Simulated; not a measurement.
**The (111) surface of ceria in a 2x2 cell (cut with top plane O)**

Host crystal: ceria, with a band gap (PBE, scalar-relativistic without spin-orbit coupling).

Level of theory: PBE (plane waves to 420 eV, PAW).

Set-up: 36 atoms, started from an already relaxed slab 7.8 Å thick (thin: gaps and levels are the slab's own); mesh 3x3x1; 0.01 eV smearing; dipole correction on; 16 atoms held, the rest relaxed; symmetry of the start imposed; no spin, no spin-orbit, no U.

```yaml
gap_of_the_slab_on_its_k_mesh: 1.86 eV
highest_filled_level_below_the_top_vacuum_level: 6.31 eV
cost: around 4 core-minutes (rough)
```
